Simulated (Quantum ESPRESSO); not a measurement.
Output of a Quantum ESPRESSO run (abridged):

```
     Message from routine setup:
     using ibrav=0 with symmetry is DISCOURAGED, use correct ibrav instead
     G-vector sticks info
     --------------------
     sticks:   dense  smooth     PW     G-vecs:    dense   smooth      PW
     Sum        4397    2209    593               218695    77365   11067

     bravais-lattice index     =            0
     lattice parameter (alat)  =      13.1264  a.u.
     unit-cell volume          =    2261.6887 (a.u.)^3
     number of atoms/cell      =           20
     number of atomic types    =            2
     number of electrons       =       188.00
     number of Kohn-Sham states=          113
     kinetic-energy cutoff     =      40.0000  Ry
     charge density cutoff     =     320.0000  Ry
     scf convergence threshold =      1.0E-10
     mixing beta               =       0.7000
     number of iterations used =            8  plain     mixing
     Exchange-correlation= SLA  PZ   NOGX NOGC
                           (   1   1   0   0   0   0   0)

     crystal axes: (cart. coord. in units of alat)
               a(1) = (   1.000000   0.000000   0.000000 )
               a(2) = (   0.000000   1.000000   0.000000 )
               a(3) = (   0.000000   0.000000   1.000000 )

     reciprocal axes: (cart. coord. in units 2 pi/alat)
               b(1) = (  1.000000  0.000000  0.000000 )
               b(2) = (  0.000000  1.000000  0.000000 )
               b(3) = (  0.000000  0.000000  1.000000 )

     ./al_lda_v1.uspp.F.UPF
     Pseudo is Ultrasoft + core correction, Zval =  3.0
     Using radial grid of  893 points,  3 beta functions with:
     Q(r) pseudized with  8 coefficients,  rinner =    0.900   0.900   0.900
                                                       0.900   0.900

     ./au_lda_v1.uspp.F.UPF
     Pseudo is Ultrasoft + core correction, Zval = 11.0
     Using radial grid of  985 points,  7 beta functions with:
   [... lines left out ...]
        14        Au     tau(  14) = (   0.8871400   0.7153900   0.0513300  )
        15        Au     tau(  15) = (   0.6128600   0.2846100   0.5513300  )
        16        Au     tau(  16) = (   0.1128600   0.2153900   0.4486700  )
        17        Au     tau(  17) = (   0.9486700   0.3871400   0.7846100  )
        18        Au     tau(  18) = (   0.0513300   0.8871400   0.7153900  )
        19        Au     tau(  19) = (   0.5513300   0.6128600   0.2846100  )
        20        Au     tau(  20) = (   0.4486700   0.1128600   0.2153900  )

     number of k points=     4  Marzari-Vanderbilt smearing, width (Ry)=  0.0073
                       cart. coord. in units 2pi/alat
        k(    1) = (   0.0000000   0.0000000   0.0000000), wk =   0.0740741
        k(    2) = (   0.0000000   0.0000000   0.3333333), wk =   0.4444444
        k(    3) = (   0.0000000   0.3333333   0.3333333), wk =   0.8888889
        k(    4) = (   0.3333333   0.3333333   0.3333333), wk =   0.5925926

     Dense  grid:   218695 G-vectors     FFT dimensions: (  80,  80,  80)

     Smooth grid:    77365 G-vectors     FFT dimensions: (  54,  54,  54)

     Initial potential from superposition of free atoms

     starting charge     187.9898, renormalised to     188.0000
     Self-consistent Calculation

     iteration #  1     ecut=    40.00 Ry     beta= 0.70
     Davidson diagonalization with overlap
     ethr =  1.00E-02,  avg # of iterations =  2.0

     Threshold (ethr) on eigenvalues was too large:
     Diagonalizing with lowered threshold

     Davidson diagonalization with overlap
     ethr =  9.61E-04,  avg # of iterations =  1.0

     total energy              =   -1864.72727589 Ry
     estimated scf accuracy    <       1.90600874 Ry

     iteration #  2     ecut=    40.00 Ry     beta= 0.70
     Davidson diagonalization with overlap
     ethr =  1.01E-03,  avg # of iterations =  3.0

     total energy              =   -1865.31333738 Ry
     estimated scf accuracy    <       1.52825085 Ry

     iteration #  3     ecut=    40.00 Ry     beta= 0.70
     Davidson diagonalization with overlap
     ethr =  8.13E-04,  avg # of iterations =  2.0

     total energy              =   -1865.57089859 Ry
     estimated scf accuracy    <       0.01307744 Ry

   [... 7 blocks of this kind left out ...]

     iteration # 11     ecut=    40.00 Ry     beta= 0.70
     Davidson diagonalization with overlap
     ethr =  3.02E-12,  avg # of iterations =  4.8

     total energy              =   -1865.58835493 Ry
     estimated scf accuracy    <          5.5E-10 Ry

     iteration # 12     ecut=    40.00 Ry     beta= 0.70
     Davidson diagonalization with overlap
     ethr =  2.94E-13,  avg # of iterations =  4.0
     End of self-consistent calculation

          k = 0.0000 0.0000 0.0000 (  9771 PWs)   bands (ev):

     3.4882   6.0931   6.0931   6.0931   6.5845   6.5845   6.5845   7.0707
     7.0707   7.0707   7.3931   7.6199   7.6199   7.6199   7.6371   7.6371
     7.8677   7.8677   7.8677   7.9877   8.0667   8.0667   8.0667   8.2654
     8.2954   8.2954   8.4199   8.4199   8.4199   8.4847   8.4847   8.4847
     8.5856   8.5856   8.7673   8.7673   8.7673   9.0271   9.0271   9.0271
     9.0783   9.3251   9.3251   9.3251   9.4048   9.4048   9.4048   9.5451
     9.5451   9.7688   9.7688   9.7688   9.8909   9.8909   9.8909  10.0145
    10.0145  10.1323  10.1323  10.1323  10.2778  10.4264  10.4264  10.4264
    10.5489  10.5512  10.5512  10.5512  10.7392  10.7392  10.7715  10.7715
    10.7715  11.0317  11.0317  11.0317  11.2205  11.2205  11.2406  11.2406
    11.2406  11.5321  11.5321  11.5321  11.8785  11.8785  11.8785  12.9578
    13.0168  13.0168  13.0168  13.6788  13.6788  13.6788  13.8263  13.8263
    14.3915  14.3915  14.3915  16.6306  16.7290  16.7290  16.7290  17.1709
    17.1709  17.1709  17.4974  19.6143  19.6143  20.0778  20.0778  20.0778
    20.8200

          k = 0.0000 0.0000 0.3333 (  9646 PWs)   bands (ev):

     3.8923   4.9851   6.1897   6.2188   6.5899   6.7606   6.7878   6.9531
     6.9797   7.2572   7.3442   7.5001   7.5191   7.6387   7.6537   7.6716
     7.8867   7.8883   7.9713   7.9902   8.0102   8.0786   8.0849   8.1533
     8.1731   8.2816   8.3315   8.3329   8.3935   8.4856   8.5200   8.6581
     8.6851   8.7265   8.8157   8.8198   8.9081   8.9231   8.9428   9.0544
     9.1722   9.2255   9.2646   9.2892   9.3610   9.4381   9.4778   9.5426
     9.5601   9.5788   9.6743   9.7335   9.8820   9.9682   9.9795  10.0159
    10.0783  10.1146  10.1692  10.2016  10.3260  10.4125  10.4278  10.4432
    10.4631  10.5676  10.5921  10.6706  10.7076  10.7489  10.8379  10.8499
    11.0134  11.0339  11.0748  11.0980  11.1371  11.1846  11.3289  11.3324
    11.4590  11.4709  11.5072  11.6016  11.7155  11.7343  11.9879  12.2004
    12.3881  12.4843  12.7907  13.2994  13.4475  13.8959  14.0827  14.9946
   [... lines left out ...]
     the Fermi energy is    14.0972 ev
!    total energy              =   -1865.58835493 Ry
   [... lines left out ...]
     atom    8 type  2   force =    -0.00212739    0.00212739   -0.00212739
     atom    9 type  2   force =     0.00163619    0.00202863   -0.00059450
     atom   10 type  2   force =    -0.00163619   -0.00202863   -0.00059450
     atom   11 type  2   force =     0.00163619   -0.00202863    0.00059450
     atom   12 type  2   force =    -0.00163619    0.00202863    0.00059450
     atom   13 type  2   force =    -0.00059450    0.00163619    0.00202863
     atom   14 type  2   force =    -0.00059450   -0.00163619   -0.00202863
     atom   15 type  2   force =     0.00059450    0.00163619   -0.00202863
     atom   16 type  2   force =     0.00059450   -0.00163619    0.00202863
     atom   17 type  2   force =     0.00202863   -0.00059450    0.00163619
     atom   18 type  2   force =    -0.00202863   -0.00059450   -0.00163619
     atom   19 type  2   force =    -0.00202863    0.00059450    0.00163619
     atom   20 type  2   force =     0.00202863    0.00059450   -0.00163619

     Total force =     0.011968     Total SCF correction =     0.000012

          total   stress  (Ry/bohr**3)                   (kbar)     P=      -58.58
  -0.00039823   0.00000000   0.00000000          -58.58        0.00        0.00
   0.00000000  -0.00039823   0.00000000            0.00      -58.58        0.00
   0.00000000   0.00000000  -0.00039823            0.00        0.00      -58.58

   JOB DONE.
```

Question: What input produced this log?

Answer: Other spellings and defaults could give the same log, and not every line can be read from it. The input that was run (DFT, LDA (PZ), plane waves, GBRV 1.5 ultrasoft (LDA) pseudopotentials):

```fortran
&control
   calculation = 'scf'
   prefix = 'run'
   outdir = './tmp'
   pseudo_dir = './'
   tprnfor = .true.
   tstress = .true.
/
&system
   ibrav = 0
   nat = 20
   ntyp = 2
   ecutwfc = 40
   ecutrho = 320
   occupations = 'smearing'
   smearing = 'marzari-vanderbilt'
   degauss = 0.0073499
/
&electrons
   conv_thr = 1e-10
/
ATOMIC_SPECIES
Al    26.9815  al_lda_v1.uspp.F.UPF
Au   196.9666  au_lda_v1.uspp.F.UPF
CELL_PARAMETERS angstrom
   6.9461700000     0.0000000000     0.0000000000
   0.0000000000     6.9461700000     0.0000000000
   0.0000000000     0.0000000000     6.9461700000
ATOMIC_POSITIONS crystal
Al    0.0638400000    0.0638400000    0.0638400000
Al    0.4361600000    0.9361600000    0.5638400000
Al    0.5638400000    0.4361600000    0.9361600000
Al    0.9361600000    0.5638400000    0.4361600000
Au    0.6824200000    0.6824200000    0.6824200000
Au    0.8175800000    0.3175800000    0.1824200000
Au    0.1824200000    0.8175800000    0.3175800000
Au    0.3175800000    0.1824200000    0.8175800000
Au    0.7846100000    0.9486700000    0.3871400000
Au    0.7153900000    0.0513300000    0.8871400000
Au    0.2846100000    0.5513300000    0.6128600000
Au    0.2153900000    0.4486700000    0.1128600000
Au    0.3871400000    0.7846100000    0.9486700000
Au    0.8871400000    0.7153900000    0.0513300000
Au    0.6128600000    0.2846100000    0.5513300000
Au    0.1128600000    0.2153900000    0.4486700000
Au    0.9486700000    0.3871400000    0.7846100000
Au    0.0513300000    0.8871400000    0.7153900000
Au    0.5513300000    0.6128600000    0.2846100000
Au    0.4486700000    0.1128600000    0.2153900000
K_POINTS automatic
3 3 3  0 0 0
```

The starting cell comes from a database of computed structures (which also holds hypothetical and non-ambient phases and stackings), without a prior relaxation at this level. Its lattice was rescaled by a random factor within 2.5 % of one. With a pressure of about -6 GPa the cell is away from its equilibrium volume at this level.
